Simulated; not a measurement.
L1₂ (Cu3Au-type) Pt₃Co, treated with RPBE (PAW).

Run with plane-wave cutoff 520 eV, 14×14×14 k mesh, Fermi–Dirac smearing 0.05 eV, spin-polarised with parallel moments, scalar-relativistic PAW data made under PBE.

Energies at three volumes about the minimum:

```csv
V (Å³/atom),E − E_lowest (meV/atom)
14.665,4.11
14.964,0.00
15.263,3.67
```

Task: Fit a parabola by hand: where is the minimum, and what is the bulk modulus?

Result: Slopes: (0.00 − 4.11)/(14.964 − 14.665) = -13.746 and (3.67 − 0.00)/(15.263 − 14.964) = 12.274 meV/Å³. Curvature E″ = 2 × (12.274 − (-13.746))/(15.263 − 14.665) = 87.023 meV/Å⁶. From the middle of the first interval, the slope vanishes at V0 = 14.8145 − (-13.746)/87.023 = 14.972 Å³/atom. B = V0 E″ = 14.972 × 87.023 meV/Å³ × 0.1602 GPa per meV/Å³ = 209 GPa. The full Birch–Murnaghan fit to all volumes gives V0 = 14.966 Å³/atom and B0 = 208 GPa.
